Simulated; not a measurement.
Base system: GaN in the zinc blende structure (space group F-43m, No. 216; a = 4.498 Å).

It is then changed as follows: full substitution N → P, then cell and atoms are relaxed.

Levels (PAW, earlier PAW set): r2SCAN (500 eV, without spin-orbit coupling); HSE06+SOC (420 eV, with spin-orbit coupling).

The geometry is relaxed with r2SCAN.

| Quantity | Value |
|---|---|
| r2SCAN band gap | 1.85 eV |
| r2SCAN valence-band top at Γ | 0.00, 0.00, 0.00 eV |

With HSE06+SOC at the same geometry, the band gap increases by 0.38 eV to 2.23 eV; the valence-band top at Γ (three highest Kramers pairs, from the VBM) becomes 0.00, 0.00, -0.10 eV (r2SCAN: 0.00, 0.00, 0.00 eV). The threefold valence maximum splits by Δso ≈ 0.10 eV.

Single points use the geometry relaxed with r2SCAN. The hybrid gap comes from the SCF mesh plus the semilocal run's edge points and a few special points and is an upper bound. Differences between runs with and without spin-orbit coupling are approximate. No phonon test of stability was made. This is not the structure that GaN has at room temperature and ambient pressure.
